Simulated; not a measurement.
Start from KCl in the rock salt structure (space group Fm-3m, No. 225; a = 6.381 Å). Axes: x, y, z lie along the cube axes.

All numbers come from plane-wave PAW DFT at the PBE level (unnamed code 420 eV), spin-orbit coupling left out.

Base values:

| Item | Value |
|---|---|
| Valence-band top at Γ | 0.00, 0.00, 0.00 eV |
| Electron mass | 0.45 mₑ (at Γ) |

Modification: a pure shear with ε_xy = ε_yx = 0.0086; the atoms relax in the strained cell.

Question: Predict the new valence-band top at Γ.

Answer: The valence-band top at Γ (three highest levels, from the VBM) becomes 0.00, -0.02, -0.03 eV (base: 0.00, 0.00, 0.00 eV).

Question: What happens to the energy relative to the base?

Answer: The energy is nearly the same.

Question: Estimate the effect on the stress.

Answer: The stress (xx, yy, zz, yz, xz, xy; compression positive) amounts to (0.00, 0.00, 0.00, 0.00, 0.00, -0.11) GPa.

Question: How does this affect the electron mass?

Answer: The electron mass stays 0.45 mₑ (at Γ).

The levels and masses belong to the bands next to the band gap. Masses are band curvatures over ±0.01 Å⁻¹ around the edge. Stability against distortions was not tested.
